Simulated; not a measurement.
**Computed paths: interstitial O in SrMoO4 (C2/c), charge state -2**

Consider interstitial O in SrMoO4 (C2/c), charge state -2. All values below come from PBE, PAW (plane waves to 420 eV).

Cell of 96 host sites held at the relaxed PBE lattice; the Γ point alone; Fermi-Dirac width 0.01 eV, spin-restricted; finite-size errors left in. No zero-point or tunnelling terms. The charge state is imposed; whether it is stable for some Fermi level was not computed. Sites that were not tried may lie lower.

Barriers: single points on a 2×2×2 k-point mesh shifted by half a step at the bands' geometries.

```
Route                                      Start site over the lowest site run (eV)  Hop (Å)  Forward barrier (eV)  Backward barrier (eV)                                       Neighbours at the start                                               Neighbours at the saddle  Saddle order  Forward, on the band's own sampling (eV)
-----------------------------------------  ----------------------------------------  -------  --------------------  ---------------------  ------------------------------------------------------------  ---------------------------------------------------------------------  ------------  ----------------------------------------
a concerted move, in which O travels most                                      0.00     1.36                  0.20                   0.05  Mo at 2.05, Mo at 2.07; O at 2.43, 3 O at 2.51; Sr at 2.57 Å  Mo at 2.00, Mo at 2.04; O at 2.37, O at 2.48, O at 2.54; Sr at 2.60 Å   not checked                                      0.19
a concerted move, in which O travels most                                      0.00     1.10                  0.24                   0.10  Mo at 2.05, Mo at 2.07; O at 2.43, 3 O at 2.51; Sr at 2.57 Å                                                           Mo at 1.87 Å   not checked                                      0.25
```

Paths come from climbing-image nudged elastic band runs.   A further band (a concerted move, in which O travels most, 1.37 Å) gave 0.047 eV forward on its own sampling, 0.19 eV above the lowest site run, but the program raised a warning about an end point of the band, so it is not taken as a result.
